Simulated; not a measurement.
Partial pair distribution functions of a relaxed model of amorphous zirconia (Zr$_{20}$O$_{40}$), broadened by 0.06 Å; density 5.67 g/cm³. These are PBE, scalar-relativistic without spin-orbit coupling (plane waves to 420 eV, PAW) values and carry that method's errors.

The cell was made by melting and quenching with the CHGNet potential and then relaxed with DFT. O atoms were pushed apart under 1.9 Å during the dynamics, to hinder bonds among them. The hot cell started wider than the set density and was brought back towards it in steps. It is the lowest in DFT energy of 2 quenches. It is a model cell: composition and starting density were chosen by hand, and all elements were melted together. No dispersion term was used. Its density started from a set value of 5.69 and ended at 5.67 g/cm³. Cooling (nominally 240 K/ps over its main leg) ran many orders faster than in experiment, which tends to leave more defects and strain. One small periodic cell is one sample of the glass; other quenches scatter about these values. Volume and shape were free in the relaxation. On a 2×2×2 Γ-centred mesh force components of up to 0.12 eV/Å stay, since the relaxation ran on the zone centre alone.

```tsv
r (Å)	g Zr-O	g Zr-Zr	g O-O
1.80	0.01	0.00	0.00
1.90	0.28	0.00	0.00
2.00	2.63	0.00	0.00
2.10	7.04	0.00	0.00
2.20	6.52	0.00	0.00
2.30	2.77	0.00	0.10
2.40	0.85	0.00	0.55
2.50	0.49	0.00	2.09
2.60	0.27	0.00	2.97
2.70	0.07	0.00	2.65
2.80	0.07	0.00	2.02
2.90	0.26	0.00	1.52
3.00	0.26	0.04	1.30
3.10	0.27	0.63	1.19
3.20	0.23	1.21	1.09
3.30	0.31	2.00	0.87
3.40	0.34	4.06	0.87
3.50	0.43	3.70	0.69
3.60	0.65	2.48	0.75
3.70	0.74	1.37	0.70
3.80	0.75	1.81	1.05
3.90	0.97	2.21	0.95
4.00	1.24	2.20	1.14
4.10	1.34	1.35	1.25
4.20	1.37	0.56	1.00
4.30	1.55	0.24	0.93
4.40	1.62	0.41	0.81
```

Within 2.70 Å each Zr has 6.90 O neighbours on average.
